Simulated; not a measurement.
End structure of the (100) surface of fcc Ca in its 1x1 cell, outermost plane spacing 2.77 Å in the ideal cut:

```
CELL_PARAMETERS angstrom
      3.91030     0.00000     0.00000
      0.00000     3.91030     0.00000
      0.00000     0.00000    27.50000
ATOMIC_POSITIONS crystal
  Ca 0.50000 0.50000 0.30200
  Ca 0.00000 0.00000 0.39965
  Ca 0.50000 0.50000 0.50000
  Ca 0.00000 0.00000 0.60035
  Ca 0.50000 0.50000 0.69800
```

Slab: 5 atoms, 11.1 Å thick at the start; k 10x10x1, smearing 0.1 eV, dipole-corrected; single point; on the structure that PBE left under its start's symmetry; no spin, no spin-orbit, no U.

### Question
What work function of the top face does r2SCAN, at the PBE geometry give?

### Answer
2.78 eV

### Question
Estimate the surface energy (mean of both faces) that r2SCAN, at the PBE geometry returns for this input.

### Answer
31 meV/Å²
